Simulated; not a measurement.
# Pressure series in CaWO4

The reference is CaWO₄ (space group I4_1/a, No. 88).

```
CELL_PARAMETERS angstrom
     -2.61168     2.61168     5.62578
      2.61168    -2.61168     5.62578
      2.61168     2.61168    -5.62578
ATOMIC_POSITIONS crystal
  Ca 0.25000 0.75000 0.50000
  Ca 0.50000 0.50000 0.00000
  W  0.75000 0.25000 0.50000
  W  0.00000 0.00000 0.00000
  O  0.15462 0.75725 0.08592
  O  0.50725 0.92133 0.10263
  O  0.67133 0.06870 0.91408
  O  0.81870 0.40462 0.89737
  O  0.59538 0.49275 0.41408
  O  0.24275 0.32867 0.39737
  O  0.07867 0.18130 0.58592
  O  0.93130 0.84538 0.60263
```

Cell and atoms are relaxed at each pressure.

Calculations: PBEsol (PAW; 420 eV plane waves; no spin-orbit coupling).

```json
[
 {"case": "base", "band gap": "4.09 eV", "shortest interatomic distance": "1.793 Å", "density": "6.23 g/cm³", "gap character": "direct at Γ"},
 {"case": "pressure −2 GPa", "band gap": "4.11 eV", "shortest interatomic distance": "1.794 Å", "density": "6.07 g/cm³", "gap character": "direct at Γ"},
 {"case": "pressure −1 GPa", "band gap": "4.10 eV", "shortest interatomic distance": "1.793 Å", "density": "6.15 g/cm³", "gap character": "direct at Γ"},
 {"case": "pressure 0.9 GPa", "band gap": "4.09 eV", "shortest interatomic distance": "1.792 Å", "density": "6.30 g/cm³", "gap character": "direct at Γ"},
 {"case": "pressure 2.1 GPa", "band gap": "4.08 eV", "shortest interatomic distance": "1.791 Å", "density": "6.38 g/cm³", "gap character": "direct at Γ"},
 {"case": "pressure 4.5 GPa", "band gap": "4.06 eV", "shortest interatomic distance": "1.790 Å", "density": "6.54 g/cm³", "gap character": "direct at Γ"},
 {"case": "pressure 9 GPa", "band gap": "4.04 eV", "shortest interatomic distance": "1.788 Å", "density": "6.81 g/cm³", "gap character": "–"},
 {"case": "pressure 15 GPa", "band gap": "3.99 eV", "shortest interatomic distance": "1.786 Å", "density": "7.13 g/cm³", "gap character": "indirect, M → Γ"},
 {"case": "pressure 22.5 GPa", "band gap": "3.91 eV", "shortest interatomic distance": "1.785 Å", "density": "7.47 g/cm³", "gap character": "indirect, M → R"},
 {"case": "pressure 30 GPa", "band gap": "3.78 eV", "shortest interatomic distance": "1.784 Å", "density": "7.77 g/cm³", "gap character": "indirect, M–S (67 % along) → R"}
]
```

Spin-orbit coupling, missing from the scalar runs, can matter with W. Load acts through the strain it causes; cell and atoms are relaxed under it. Whether these cells are dynamically stable was not tested. Competing high-pressure phases were not computed.
